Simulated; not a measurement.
Bond-angle distributions (per cent of the angles at each element, bins of 10°) of a relaxed model of amorphous Hf$_{18}$O$_{36}$ at 8.68 g/cm³. Method: PBE, scalar-relativistic without spin-orbit coupling (plane waves to 420 eV, PAW).

Preparation: random packing, a CHGNet melt and quench, and a DFT relaxation. O atoms were pushed apart under 1.9 Å during the dynamics, to hinder bonds among them. The hot cell started wider than the set density and was brought back towards it in steps. It is the lowest in DFT energy of 2 quenches. It is a model cell: composition and starting density were chosen by hand, and all elements were melted together. No dispersion term was used. A short ab initio anneal came between quench and relaxation. Its density started from a set value of 8.64 and ended at 8.68 g/cm³. The quench (nominally 480 K/ps over its main leg) was far faster than any real one, so the model tends to hold more defects than a real film. A cell of this size samples the disorder only roughly. Volume and shape were free in the relaxation. On a 2×2×2 Γ-centred mesh force components of up to 0.15 eV/Å stay, since the relaxation ran on the zone centre alone.

Neighbours within Hf-Hf 3.34 Å, Hf-O 2.58 Å, O-O 1.58 Å count as bonded. Two cations that share two anions don't count as bonded, nor two that share one unless they lie closer than Hf-Hf 3.25 Å.

```json
[
 {"angle (°)": "50-60", "at Hf": "0", "at O": "0"},
 {"angle (°)": "60-70", "at Hf": "4", "at O": "0"},
 {"angle (°)": "70-80", "at Hf": "24", "at O": "0"},
 {"angle (°)": "80-90", "at Hf": "16", "at O": "4"},
 {"angle (°)": "90-100", "at Hf": "15", "at O": "21"},
 {"angle (°)": "100-110", "at Hf": "9", "at O": "28"},
 {"angle (°)": "110-120", "at Hf": "8", "at O": "9"},
 {"angle (°)": "120-130", "at Hf": "4", "at O": "16"},
 {"angle (°)": "130-140", "at Hf": "5", "at O": "12"},
 {"angle (°)": "140-150", "at Hf": "8", "at O": "8"},
 {"angle (°)": "150-160", "at Hf": "4", "at O": "2"},
 {"angle (°)": "160-170", "at Hf": "4", "at O": "1"},
 {"angle (°)": "170-180", "at Hf": "1", "at O": "0"}
]
```

They go with these counts of neighbours within the cut-offs, cation contacts included: Hf mean 6.0, most often 6; O mean 3.0, most often 3.
